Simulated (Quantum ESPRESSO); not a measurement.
# Convergence series on a (101) slab of SnTe (cut from a parent of space group no. 225; 16 atoms in the cell)

```
SnTe
1.0
    6.34296     0.00000     0.00000
    0.00000     8.97030     0.00000
    0.00000     0.00000    20.75810
Sn Te
8 8
Direct
  0.00000   0.62500   0.44574
  0.50000   0.37500   0.33722
  0.00000   0.12500   0.44574
  0.50000   0.87500   0.33722
  0.00000   0.12500   0.66278
  0.50000   0.87500   0.55426
  0.00000   0.62500   0.66278
  0.50000   0.37500   0.55426
  0.00000   0.87500   0.33722
  0.50000   0.12500   0.44574
  0.00000   0.37500   0.33722
  0.50000   0.62500   0.44574
  0.00000   0.37500   0.55426
  0.50000   0.62500   0.66278
  0.00000   0.87500   0.55426
  0.50000   0.12500   0.66278
```

Method: PBE, GBRV 1.5 ultrasoft (PBE) pseudopotentials (plane waves; Quantum ESPRESSO).

The starting cell comes from a database of computed structures (which also holds hypothetical and non-ambient phases and stackings), without a prior relaxation at this level. The slab is cut from that crystal, and its faces are unrelaxed. Its lattice was rescaled in the plane by a random factor within 2.5 % of one. Spin-orbit coupling is off. Spin polarisation is off, though cut faces can carry moments; a gap of a slab can lie between surface states. In the base run, forces exceed 1 eV/Å.

Held fixed: ecutwfc = 40 Ry; ecutrho = 200 Ry; occupations = smearing; smearing = cold; degauss = 0.0036749 Ry; mixing_mode = local-TF; potentials = {Sn: sn_pbe_v1.4.uspp.F.UPF, Te: te_pbe_v1.uspp.F.UPF}; K_POINTS = automatic 2 2 1 0 0 0; conv_thr = 1e-10 Ry; mixing_beta = 0.3.

ΔF is the free energy per atom less that of the last row (18.0).

```
vacuum between outermost atoms (Å)  ΔF (meV/atom)  largest force (eV/Å)  gap on the mesh (eV)  plane waves  iterations
----------------------------------  -------------  --------------------  --------------------  -----------  ----------
3.0                                         -55.1                 0.649                     –        16056          22
4.0                                         -20.6                 0.956                 0.456        17702          20
5.0                                          -7.7                 1.051                 0.596        19350          21
6.0                                          -3.0                 1.084                 0.644        20944          19
8.0                                         -0.39                 1.100                 0.676        24232          19
10.0                                        -0.05                 1.102                 0.680        27528          20
12.0                                         0.00                 1.103                 0.681        30756          22
14.0                                        -0.01                 1.103                 0.681        34146          21
15.0                                         0.00                 1.103                 0.681        35756          22
18.0                                         0.00                 1.103                 0.681        40604          23
```

Largest force within 0.005 eV/Å of the last row: from vacuum between outermost atoms (Å) = 8.0 on; the one before it is off by 0.019 eV/Å. The value it settles on is 1.103 eV/Å at this level of theory and with the other settings as held.

Gap on the mesh within 0.05 eV of the last row: from vacuum between outermost atoms (Å) = 6.0 on; the one before it is off by 0.085 eV. The value it settles on is 0.68 eV at this level of theory and with the other settings as held.

The gap is read on the k-point mesh of the run and can differ from the gap over the whole zone at this level.
